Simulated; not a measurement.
Take Mg2Ge in the anti-fluorite structure (space group Fm-3m, No. 225; a = 6.421 Å) as the base. Axes: x, y, z lie along the cube axes.

Computed with PBE, no spin-orbit coupling.

Perturbation: uniaxial strain ε_zz = +1.51 %, all other strain components held at zero; the atoms relax in the strained cell.

### Question
Predict the stress tensor and what it implies for the stiffness.

### Answer
Stress of the strained cell less that of the base (GPa, compression positive):
```
  -0.30    0.00    0.00
   0.00   -0.30    0.00
   0.00    0.00   -1.56
```

Then −Δσ_ii/ε with ε = 0.0151 gives secant stiffness values (nonlinear terms included at this strain): C33 ≈ 104 GPa, C13 ≈ 20 GPa and C23 ≈ 20 GPa.

Whether these cells are dynamically stable was not tested.
